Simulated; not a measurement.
Rutile VO2 (high-temperature phase) was calculated with r²SCAN+rVV10 (plane waves, PAW).

Run with plane-wave cutoff 560 eV, 12×12×20 k mesh (along the axes of the cell as run), Fermi–Dirac smearing 0.05 eV, spin-polarised with parallel moments, scalar-relativistic PAW data made under PBE.

Shape and atoms are relaxed at each volume.

Pressure at four volumes; x = ln(V/9.659 Å³). One pressure is withheld.

```
V (Å³/atom)        x  P (GPa)
-----------  -------  -------
9.273        -0.0408    11.51
9.659         0.0000     0.00
9.852         0.0198    -4.71
10.045        0.0392        ?
```

Question: Pass a parabola P(x) through the three rows shown, estimate the bulk modulus and its pressure derivative near zero pressure, and predict the withheld pressure.

Answer: Slopes between the rows: (0.00 − (11.51))/(0.0000 − (-0.0408)) = -282.11 and (-4.71 − (0.00))/(0.0198 − (0.0000)) = -237.88 GPa. Their difference over the span 0.0606 is c = 44.23/0.0606 = 729.9 GPa, so P(x) = 11.51 + (-282.11)(x − (-0.0408)) + 729.9 (x − (-0.0408))(x − (0.0000)). At the middle row B = −dP/dx = −[-282.11 + 729.9 × 0.0408] = 252.3 GPa, and B′ = dB/dP = 2c/B = 5.8. At x = 0.0392 the parabola gives -8.77 GPa; the run gives -8.76 GPa. The Birch–Murnaghan fit to the energies at all volumes has B0 = 251 GPa and B′ = 5.8.

Note: the magnetic order was assumed, not searched for or taken from measurement; symmetry holds this phase in the static calculation, where it need not be a minimum; the relaxation could not lower the start's symmetry, so the cell can be a saddle point above a distorted one; the bulk modulus comes from volumes at which shape and atoms were relaxed; functionals without U or exact exchange can leave correlated insulators metallic, so the missing gap need not be real.

The program is a quantum-chemistry and plane-wave code.
